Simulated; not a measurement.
Output of an unnamed-code run (abridged):

```
WARN dft: RAYON_NUM_THREADS=1 ignored (pool sized by the plan → 1); use --threads N
Pseudopotentials: kind: paw
Pseudopotential: W, paw, valence charge 14
Pseudopotential: Cl, paw, valence charge 7
Crystal: 7 atoms, lattice volume = 193.814 Å³
Basis set: ecut = 420 eV, 3805 PW (Γ)
Bands: 35, of which v1, the nominal top of the filled ones, is band 28 counted from 1 (27 counted from 0)
Symmetry: 6 space group operations
Space group: R-3 (ITA 148), of the structure as read, at distance tolerance 5.8e-5 Å
k-points: 23 of 125
PAW frozen core: W, regenerated for the run's functional, and the local potential with it
PAW frozen core: Cl, regenerated for the run's functional, and the local potential with it
Initial density: superposition of atomic densities (neutral atoms: chi_scale 0, normalization atom), corrected by the library's trained network
Initial wavefunctions: pseudopotential atomic-orbital guess
Eigensolver: davidson
Functional: x = slater, c = lda
SCF iter   1: F=—  HF=-16399.853890 eV  |F-HF|=—  |Δ(HF+E_count)|=         —  Δρ=8.42e-3  dr2=2.54e-1  ethr=1.77e-3  ⟨swp⟩=4.2  Hψ=2940  notcnv=0  defer=92
all-band conjugate gradients solve this SCF's bands
preconditioner: auto → Resta (q_TF=auto, 2.218 Å⁻¹)
SCF iter   2: F=—  HF=-16399.824892 eV  |F-HF|=—  |Δ(HF+E_count)|=   2.90e-2  Δρ=4.42e-3  dr2=7.88e-2  ethr=4.54e-4  ⟨swp⟩=3.0  Hψ=1344  notcnv=0  defer=112
SCF iter   3: F=—  HF=-16399.814018 eV  |F-HF|=—  |Δ(HF+E_count)|=   1.09e-2  Δρ=2.22e-3  dr2=7.24e-3  ethr=1.41e-4  ⟨swp⟩=2.0  Hψ=1162  notcnv=0  defer=112
SCF iter   4: F=—  HF=-16399.812547 eV  |F-HF|=—  |Δ(HF+E_count)|=   1.47e-3  Δρ=2.45e-4  dr2=1.11e-4  ethr=1.29e-5  ⟨swp⟩=2.8  Hψ=1337  notcnv=0  defer=112
SCF iter   5: F=—  HF=-16399.812618 eV  |F-HF|=—  |Δ(HF+E_count)|=   7.06e-5  Δρ=5.06e-5  dr2=8.06e-6  ethr=1.98e-7  ⟨swp⟩=2.1  Hψ=1135  notcnv=0  defer=58
SCF iter   6: F=—  HF=-16399.812662 eV  |F-HF|=—  |Δ(HF+E_count)|=   4.39e-5  Δρ=1.70e-5  dr2=6.54e-7  ethr=1.44e-8  ⟨swp⟩=2.6  Hψ=1296  notcnv=0  defer=45
SCF iter   7: F=-16399.812662 eV  HF=-16399.812662 eV  |F-HF|=2.24e-8  |Δ(HF+E_count)|=   3.50e-7  Δρ=2.75e-6  dr2=2.29e-8  ethr=1.79e-10  ⟨swp⟩=13.5  Hψ=4237  notcnv=0
SCF 1 converged in 7 iterations: F = -16399.812662 eV  dr2 = 2.29e-8
SCF converged after 7 iterations
Free energy (F): -16399.812662 eV
Harris-Foulkes:  -16399.812662 eV  (|F-HF|=2.24e-8)
Internal energy: -16399.812662 eV  (E = F + TS)
E sigma→0 (E₀):  -16399.812662 eV
Fermi energy:    1.303520 eV
--- Per-component energies (eV) ---
  E_band       = -538.185979
  E_kinetic    = 1403.482459
  E_local      = -3676.034533  (includes V_loc(G=0)·N_el)
  E_nonlocal   = 185.294415
  E_hartree    = 1311.281195
  E_xc         = -892.557686
  E_vxc        = -957.165734  (∫ρ·V_xc dr)
  E_paw        = -12058.486064  (= ΣΔE_a)
  E_vpaw       = -116.326445  (= ΣTr[D̂ρ^β])
  E_aug_tail   = 0.000543  (compensation charges beyond the density's cutoff)
  E_ewald      = -2674.219095
  E_core_change = 1.426103  (= ΣΔE_core)
  E_smearing   = -0.000000  (= −TS)
  E_closure    = 0.000000  (closes the sum)
  Σ components = -16399.812662   (vs F -16399.812662, Δ=0.00e0)
--- Forces (eV/Å), atoms counted from 1 ---
  atom   1  W      0.00000000     0.00000000     0.00000000
  atom   2  Cl    -0.19690087     0.35175003     0.27511985
  atom   3  Cl     0.19690087    -0.35175003    -0.27511985
  atom   4  Cl    -0.20617402    -0.34639617     0.27511985
  atom   5  Cl     0.20617402     0.34639617    -0.27511985
  atom   6  Cl     0.40307489    -0.00535386     0.27511985
  atom   7  Cl    -0.40307489     0.00535386    -0.27511985
  max |Σ_I F_I| component: 1.11e-16 eV/Å
--- Stress (GPa, compression-positive) ---
       -3.234680       0.000000      -0.000000
       -0.000000      -3.234680      -0.000000
       -0.000000      -0.000000      -3.317003
  P = ⅓ Tr σ = -3.2621 GPa (-32.621 kbar)
  The stress holds the Pulay correction. Without it, at fixed plane waves, as pw.x and ABINIT print it: P = -3.2694 GPa
--- Band table (eV; the first three rows and the last of 23) ---
  k-point 0: bands = ["-73.4994", "-37.6123", "-37.6123", "-37.6119", "-12.9452", "-12.0346", "-12.0346", "-11.8106", "-11.7487", "-11.7487", "-3.0340", "-2.4184", "-2.4184", "-2.2081", "-1.9286", "-1.9286", "-1.2531", "-1.2531", "-1.0243", [...]
  k-point 1: bands = ["-73.4994", "-37.6123", "-37.6123", "-37.6119", "-12.8865", "-12.0479", "-12.0315", "-11.8290", "-11.7939", "-11.7576", "-2.9758", "-2.4591", "-2.3926", "-2.1591", "-1.9796", "-1.9308", "-1.2986", "-1.0547", "-0.9175", [...]
  k-point 2: bands = ["-73.4994", "-37.6123", "-37.6123", "-37.6119", "-12.7708", "-12.0625", "-12.0227", "-11.9676", "-11.8009", "-11.7607", "-2.9010", "-2.5289", "-2.4026", "-2.1093", "-1.7946", "-1.7266", "-1.4417", "-1.0392", "-0.7496", [...]
  k-point 22: bands = ["-73.4994", "-37.6123", "-37.6123", "-37.6119", "-12.7543", "-12.0691", "-12.0247", "-11.9368", "-11.8291", "-11.7856", "-2.7505", "-2.5221", "-2.4868", "-1.8915", "-1.8473", "-1.8241", "-1.0822", "-0.9316", "-0.8367", [...]
```

The structure:

```xyz
7
Lattice="3.1334 1.8090 5.6987 -3.1334 1.8090 5.6987 0.0000 -3.6181 5.6987" Properties=species:S:1:pos:R:3 pbc="T T T"
W      0.0000     0.0000     0.0000
Cl     0.9224     1.9758    10.0672
Cl    -0.9224    -1.9758     7.0288
Cl    -2.1723    -0.1891    10.0672
Cl     2.1723     0.1891     7.0288
Cl     1.2499    -1.7868    10.0672
Cl    -1.2499     1.7868     7.0288
```

Problem. Reconstruct the input of this run.

Solution. Other spellings and defaults could give the same log, and not every line can be read from it. The input that was run (DFT, LDA (PW92), plane waves, default PAW files made with PBE):

Unnamed-code input:
```yaml
# WCl6
crystal:
  lattice:
    - [3.13336400, 1.80904800, 5.69867500]
    - [-3.13336400, 1.80904800, 5.69867500]
    - [0.00000000, -3.61809600, 5.69867500]
  atoms:
    - { symbol: W, position: [0.00000000, 0.00000000, 0.00000000] }
    - { symbol: Cl, position: [0.91809000, 0.62370000, 0.22480000] }
    - { symbol: Cl, position: [0.08191000, 0.37630000, 0.77520000] }
    - { symbol: Cl, position: [0.22480000, 0.91809000, 0.62370000] }
    - { symbol: Cl, position: [0.77520000, 0.08191000, 0.37630000] }
    - { symbol: Cl, position: [0.62370000, 0.22480000, 0.91809000] }
    - { symbol: Cl, position: [0.37630000, 0.77520000, 0.08191000] }
basis:
  ecutwfc: 420.0
kpoints:
  mp_grid: { grid: [5, 5, 5] }
hamiltonian:
  xc: lda
  pseudopotentials: { kind: paw }
scf:
  occupations: { method: fixed }
output:
  forces: true
  eigenvalues: true
  stress: true
```

The starting cell comes from a database of computed structures (which also holds hypothetical and non-ambient phases and stackings), without a prior relaxation at this level. Its lattice was rescaled by up to half a per cent. Spin-orbit coupling is off. With a pressure of about -3 GPa the cell is away from its equilibrium volume at this level. The unnamed code's pressure includes its estimate of the finite-basis (Pulay) stress.

The unnamed code is a first-principles code.
